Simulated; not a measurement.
Input and output of a relaxation of cell and atoms for Zn (P6_3/mmc, 2 atoms in the cell).

Level of theory: PBE, PAW files (plane waves).

```
Zn
1.0
    1.33000    -2.30363     0.00000
    1.33000     2.30363     0.00000
    0.00000     0.00000     4.95000
Zn
2
Direct
  0.33333   0.66667   0.25000
  0.66667   0.33333   0.75000
```

Reference input (self-consistent single point, DFT, PBE, plane waves, PAW files): kpoints.mp_grid.grid = 14 14 7; hamiltonian.xc = pbe; hamiltonian.pseudopotentials = {kind: paw} (an earlier, softer set of the program's PAW files); scf.occupations.method = fermi_dirac; scf.occupations.width = 0.05 eV. This run's input differs from it in these lines:

```diff
@@ -15,2 +15,4 @@
   occupations: { method: fermi_dirac, width: 0.05 }
+relax:
+  cell: {}
 output:
```

Output, abridged:

```
   [... SCF lines of the steps left out ...]
relax step   1: F+E_penalty+E_count = -6638.05546710 eV  Δ(F+E_penalty+E_count) = +0.000e0 eV  max|allowed force component| = 9.252e-17 eV/Å  Δτ_max = 0.0000 Å  P = -0.060 GPa  Ω = 30.332 Å³  (7 SCF iters, dr2 threshold 1.00e-7 eV, accepted)
relax step   2: F+E_penalty+E_count = -6638.05681211 eV  Δ(F+E_penalty+E_count) = -1.345e-3 eV  max|allowed force component| = 5.551e-17 eV/Å  Δτ_max = 0.0000 Å  P = +0.036 GPa  Ω = 30.214 Å³  energy of the carried Pulay correction = +8.742e-5 eV  [...]
   [... lines left out ...]
relax step   6: F+E_penalty+E_count = -6638.05828995 eV  Δ(F+E_penalty+E_count) = -4.821e-5 eV  max|allowed force component| = 6.476e-17 eV/Å  Δτ_max = 0.0000 Å  P = -0.013 GPa  Ω = 30.101 Å³  energy of the carried Pulay correction = +1.554e-4 eV  [...]
relax step   7: F+E_penalty+E_count = -6638.05811488 eV  Δ(F+E_penalty+E_count) = +1.751e-4 eV  max|allowed force component| = 5.551e-17 eV/Å  Δτ_max = 0.0000 Å  P = -0.017 GPa  Ω = 30.101 Å³  stress off target by 3.54e-2 GPa  SCF on the basis [...]
basis re-selected at this cell: Δ(F+E_penalty+E_count) = +1.751e-4 eV, ΔP = -0.004 GPa vs the last step
the relaxation is at rest under the 24 symmetry operations that the run kept from its start: a minimum is not shown …
Free energy (F): -6638.058115 eV
Internal energy: -6638.055138 eV  (E = F + TS)
E sigma→0 (E₀):  -6638.056626 eV
Entropy (-TS):   -0.002977 eV (-1.488 meV/atom)
Fermi energy:    11.163069 eV
--- Forces (eV/Å), atoms counted from 1 ---
  atom   1  Zn     0.00000000     0.00000000     0.00000000
   [... lines left out ...]
to start a new deck from the relaxed geometry:
  cell:  # Å, volume = 30.1011 Å³
    - [1.338250686490751, -2.3179181822659105, 0.0]
    - [1.338250686490751, 2.3179181822659105, 0.0]
    - [0.0, 0.0, 4.851954691942208]
  atoms:
    - { symbol: Zn, position: [0.33333333333333337, 0.6666666666666666, 0.25] }
    - { symbol: Zn, position: [0.6666666666666666, 0.33333333333333337, 0.7500000000000001] }
```

The run converged. 

Summary of the result:
```
Property                                                                                            Result
-----------------------------------------------  ---------------------------------------------------------
Free energy E − TS (on the zero of these files)                                              -6638.0581 eV
Fermi level (on the code's own zero)                                                              11.16 eV
Pressure                                                                                         -0.02 GPa
Final cell                                       a = b = 2.677 Å, c = 4.852 Å, α = β = 90.00°, γ = 120.00°
Final volume per atom                                                                             15.05 Å³
Relaxation steps                                                                                         7
```

The starting cell has typed, rounded lattice constants, without a prior relaxation at this level. The relaxation keeps the symmetry of its start, so its end need not be a minimum. The c/a ratio of Zn is soft and depends strongly on the k-mesh and smearing. Only one mesh (14 × 14 × 7) was run, so the final a and c are not to be taken as converged PBE values. The program's pressure includes its estimate of the finite-basis (Pulay) stress.

Keys are those of the program.
